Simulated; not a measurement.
Base system: CsSnI₃ in the cubic perovskite structure (space group Pm-3m, No. 221; a = 6.225 Å).

Levels (PAW, earlier PAW set): r2SCAN (500 eV, no SOC); HSE06 (420 eV, without spin-orbit coupling).

Its gap is 0.46 eV with r2SCAN and 0.69 eV with HSE06.

The change: the cell is scaled by 1.0536 in all directions; the atoms relax in the strained cell.

With r2SCAN the gap becomes 1.09 eV.

Question: If the HSE06 correction stayed the same, what would the HSE06 gap be, and what does the HSE06 run give?

Answer: A rigid correction of +0.23 eV gives 1.32 eV. The HSE06 run gives 1.36 eV, so the correction itself changes by +0.04 eV.

Single points use the geometry relaxed with r2SCAN. HSE06 was sampled on its mesh, a few special points and the semilocal edge points, so its gap is an upper bound. With I present, leaving out spin-orbit coupling can change the band edges. No phonon test of stability was made. Many cubic perovskites are stable only at high temperature; tilts and polar distortions were not tested.
